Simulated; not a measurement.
A computed series for ZrN: alloy series

The reference is ZrN in the rock salt structure (space group Fm-3m, No. 225; a = 4.553 Å).

The other end (x = 1) is YN in the rock salt structure (space group Fm-3m, No. 225): 14.32 Å³/atom, gap 0.07 eV.

Y replaces a fraction x of Zr; each row is one arrangement (x, atoms in the cell, starting space group or random), fully relaxed.

Method: PBEsol, PAW, cutoff 420 eV, spin-orbit coupling left out, earlier PAW set.

| Y fraction x | volume per atom (Å³/atom) |
|---|---|
| 0 | 11.797 |
| 0.25 (I4/mmm, 8 atoms) | 12.306 |
| 0.25 (C2/m, 8 atoms) | 12.298 |
| 0.5 (C2/m, 8 atoms) | ? |
| 0.75 (Pm-3m, 8 atoms) | 13.533 |
| 1 | 14.316 |

**Question.** Fit V(x) = (1 − x) V(0) + x V(1) − b x(1 − x) with the ends held (b = 0 is Vegard's rule) to the rows shown and predict the withheld row.

**Answer.** Least squares on the printed values gives b = 0.72 Å³/atom, against 13.056 Å³/atom from the straight line alone (largest residual 0.019 Å³/atom); this predicts 12.877 Å³/atom, and the run gives 12.859 Å³/atom, 0.018 lower.

Each cell is one ordered arrangement of few atoms, which overstates ordering effects compared with a random alloy. Whether these cells are dynamically stable was not tested. The final runs are not spin-polarised. An odd electron count without spin: YZr3N4, ZrN and Y3ZrN4. The zero or small gap of YN can change with the level of theory.
